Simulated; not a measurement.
A periodic model of amorphous Si30N40H6:

```yaml
crystal:
  lattice:
    - [9.41823, 0.20253, -0.17057]
    - [0.20253, 9.59398, 0.22216]
    - [-0.17057, 0.22216, 9.08448]
  atoms:
    - { symbol: Si, position: [0.35167, 0.89898, 0.18178] }
    - { symbol: Si, position: [0.15705, 0.82476, 0.93320] }
    - { symbol: Si, position: [0.54722, 0.89925, 0.40645] }
    - { symbol: Si, position: [0.65355, 0.94559, 0.11082] }
    - { symbol: Si, position: [0.10037, 0.57959, 0.98639] }
    - { symbol: Si, position: [0.22615, 0.84555, 0.45467] }
    - { symbol: Si, position: [0.24558, 0.59349, 0.29129] }
    - { symbol: Si, position: [0.83766, 0.45577, 0.03889] }
    - { symbol: Si, position: [0.21378, 0.36328, 0.53229] }
    - { symbol: Si, position: [0.83828, 0.52190, 0.38829] }
    - { symbol: Si, position: [0.17695, 0.13198, 0.11937] }
    - { symbol: Si, position: [0.30941, 0.07870, 0.58248] }
    - { symbol: Si, position: [0.71828, 0.65312, 0.10709] }
    - { symbol: Si, position: [0.89157, 0.33325, 0.54056] }
    - { symbol: Si, position: [0.70233, 0.27522, 0.80701] }
    - { symbol: Si, position: [0.79712, 0.74715, 0.59343] }
    - { symbol: Si, position: [0.04074, 0.15692, 0.43042] }
    - { symbol: Si, position: [0.45209, 0.17050, 0.34228] }
    - { symbol: Si, position: [0.42843, 0.99770, 0.89076] }
    - { symbol: Si, position: [0.03123, 0.88998, 0.63548] }
    - { symbol: Si, position: [0.88208, 0.53471, 0.74162] }
    - { symbol: Si, position: [0.54592, 0.46715, 0.25403] }
    - { symbol: Si, position: [0.32259, 0.28771, 0.82677] }
    - { symbol: Si, position: [0.07347, 0.40270, 0.25547] }
    - { symbol: Si, position: [0.25531, 0.60907, 0.70126] }
    - { symbol: Si, position: [0.48835, 0.79556, 0.66391] }
    - { symbol: Si, position: [0.52843, 0.58963, 0.48745] }
    - { symbol: Si, position: [0.88683, 0.80105, 0.91698] }
    - { symbol: Si, position: [0.75174, 0.06801, 0.54977] }
    - { symbol: Si, position: [0.64103, 0.20407, 0.10269] }
    - { symbol: N, position: [0.52616, 0.88476, 0.80155] }
    - { symbol: N, position: [0.21884, 0.65934, 0.87124] }
    - { symbol: N, position: [0.97755, 0.47630, 0.90583] }
    - { symbol: N, position: [0.81157, 0.69966, 0.78197] }
    - { symbol: N, position: [0.15492, 0.74902, 0.59424] }
    - { symbol: N, position: [0.33076, 0.11577, 0.76379] }
    - { symbol: N, position: [0.26821, 0.26572, 0.00113] }
    - { symbol: N, position: [0.34683, 0.23150, 0.48436] }
    - { symbol: N, position: [0.24329, 0.78061, 0.28553] }
    - { symbol: N, position: [0.42878, 0.63079, 0.64282] }
    - { symbol: N, position: [0.38776, 0.90972, 0.52288] }
    - { symbol: N, position: [0.61743, 0.75950, 0.52545] }
    - { symbol: N, position: [0.75119, 0.07217, 0.18107] }
    - { symbol: N, position: [0.13418, 0.00383, 0.51125] }
    - { symbol: N, position: [0.40990, 0.54210, 0.35581] }
    - { symbol: N, position: [0.89849, 0.60473, 0.55610] }
    - { symbol: N, position: [0.07201, 0.26636, 0.57174] }
    - { symbol: N, position: [0.18294, 0.50400, 0.14205] }
    - { symbol: N, position: [0.80011, 0.38040, 0.69908] }
    - { symbol: N, position: [0.55030, 0.07606, 0.00408] }
    - { symbol: N, position: [0.85824, 0.90912, 0.55738] }
    - { symbol: N, position: [0.30869, 0.90161, 0.99688] }
    - { symbol: N, position: [0.59456, 0.06079, 0.44313] }
    - { symbol: N, position: [0.10613, 0.22581, 0.27077] }
    - { symbol: N, position: [0.51143, 0.35193, 0.81415] }
    - { symbol: N, position: [0.71132, 0.11835, 0.72554] }
    - { symbol: N, position: [0.02853, 0.74111, 0.03705] }
    - { symbol: N, position: [0.56786, 0.56312, 0.10146] }
    - { symbol: N, position: [0.53078, 0.28906, 0.22561] }
    - { symbol: N, position: [0.02042, 0.90909, 0.81942] }
    - { symbol: N, position: [0.65605, 0.48588, 0.41520] }
    - { symbol: N, position: [0.33630, 0.06352, 0.24679] }
    - { symbol: N, position: [0.74053, 0.30853, 0.98835] }
    - { symbol: N, position: [0.53139, 0.85657, 0.22744] }
    - { symbol: N, position: [0.89902, 0.42861, 0.21935] }
    - { symbol: N, position: [0.85983, 0.17284, 0.45880] }
    - { symbol: N, position: [0.74240, 0.82257, 0.02381] }
    - { symbol: N, position: [0.25289, 0.42634, 0.70255] }
    - { symbol: N, position: [0.80205, 0.68290, 0.28378] }
    - { symbol: N, position: [0.14490, 0.49097, 0.40763] }
    - { symbol: H, position: [0.89264, 0.73289, 0.25752] }
    - { symbol: H, position: [0.28983, 0.35065, 0.06188] }
    - { symbol: H, position: [0.49688, 0.41998, 0.72340] }
    - { symbol: H, position: [0.81412, 0.08294, 0.27183] }
    - { symbol: H, position: [0.52333, 0.42101, 0.89942] }
    - { symbol: H, position: [0.65556, 0.03912, 0.77438] }
```

Methods: PBE, scalar-relativistic without spin-orbit coupling; r2SCAN, scalar-relativistic without spin-orbit coupling; HSE06, scalar-relativistic without spin-orbit coupling. Neutral PBE cell, which sets geometry, pressure and energy: sampling: a 2×2×2 Γ-centred mesh; Fermi-Dirac width 0.02 eV; no spin polarisation. The usual formal charges leave 6 electrons over, so the level spacing at the Fermi energy parts defect or band states and needn't be the band gap. Exact exchange is cut at the faces of this 9 Å cell, which leaves hybrid gaps a finite-size error.

Preparation: random packing, a CHGNet melt and quench, and a DFT relaxation. N atoms were pushed apart during the dynamics, to hinder bonds among them. The hot cell started wider than the set density and was brought back towards it in steps. It is the lowest in DFT energy of 2 quenches. It is a model cell: composition and starting density were chosen by hand, and all elements were melted together. No dispersion term was used. The quench was far faster than any real one, so the model tends to hold more defects than a real film. A cell of this size samples the disorder only roughly. The volume was held where the preparation left it and the shape relaxed. Cycles of charging lowered its energy after that relaxation.

Problem. Give the pressure, the energy against reference phases and the spacing of the highest filled and lowest empty levels.

Solution. 
The pressure on a 2×2×2 Γ-centred mesh is 5.90 GPa, the largest force and stress component on that mesh (the relaxation ran on the zone centre alone) comes out as 0.14 eV/Å and 6.0 GPa and the energy relative to beta Si3N4 + H2 gas (lowest mix at this level among the phases computed, not always the ambient ones) comes out as 0.382 eV/atom. The level spacing at the Fermi energy on a 2×2×2 Γ-centred mesh (PBE) comes out as 1.47 eV and the level spacing at the Fermi energy at the zone centre (PBE) is 1.62 eV. The level spacing at the Fermi energy at the zone centre (r2SCAN) comes out as 1.90 eV and the level spacing at the Fermi energy at the zone centre (HSE06) is 2.54 eV. The distance between the nearest levels spread over more than a fifth of the atoms or a third of the atoms of their main element (six at least) (PBE, zone centre) is 2.21 eV.

Problem. At PBE and the zone centre, how localised are the states just below and above the Fermi level (participation number: the atoms over which a state spreads)?

Solution. The highest filled state is spread over 4.5 atoms' worth, largest on Si11, with weights by element (charge in smoothed Voronoi cells) Si 0.56, N 0.42, H 0.02. The lowest empty state is spread over 42.7 atoms' worth, largest on Si12, with weights by element (charge in smoothed Voronoi cells) Si 0.47, N 0.46, H 0.07.

At PBE the levels at the filled edge of the gap are localised (band-tail or defect states), and the nearest spread-out levels lie 2.2 eV apart at the zone centre.

Bonds are counted up to Si-Si 2.60 Å, Si-N 2.10 Å, Si-H 1.70 Å, N-N 1.70 Å, N-H 1.26 Å, H-H 0.90 Å. Two cations that share two anions don't count as bonded, nor two that share one unless they lie closer than Si-Si 2.38 Å.

Added carriers, by PBE, scalar-relativistic without spin-orbit coupling on the zone centre alone. Charged cells keep the cell fixed and stand in a uniform background, with no image correction, at a width of 0.01 eV; where the count is odd the moment is locked at 1 μB, unless the neutral cell bore moments. Each starts from the undistorted neutral geometry alone. PBE's self-interaction favours spread-out carriers, so it can miss traps that a hybrid finds.

Problem. What happens at PBE when the cell takes an extra electron and the atoms relax?

Solution. Relaxation lowers the charged cell by 0.57 eV. The largest moves are N44 0.63 Å, H73 0.43 Å, N36 0.33 Å, H75 0.30 Å. Bonds broken: Si12-N44. The level read as the added electron's spreads over 4.2 atoms' worth, most on Si11 (weight 0.46). But the neutral cell's highest filled state already sits mostly on Si11, while the broken bond is at Si12, so this level alone doesn't show where the added charge went. Made neutral again at that geometry, the cell lies +1.22 eV from the neutral start (a closed shell was imposed there, with levels 0.15 eV apart, so this is an upper bound).

Problem. What happens at PBE when the cell takes a hole and the atoms relax?

Solution. Relaxation lowers the charged cell by 0.59 eV. The largest moves are Si11 0.31 Å, N52 0.21 Å, H72 0.18 Å, N31 0.16 Å. The level that was emptied spreads over 5.4 atoms' worth, most on Si11 (weight 0.41): a localised (trapped) carrier, which neighbours of that atom can share. No bond crosses its cut-off with a change of over 0.15 Å. Made neutral again at that geometry, the cell lies +0.65 eV from the neutral start (a closed shell was imposed there, with levels 0.59 eV apart, so this is an upper bound).

Ahead of the cycles of charging, a PBE run started with 1 μB on atoms that lack a bond or may hold spare charge lost its moments; other starts weren't tried.
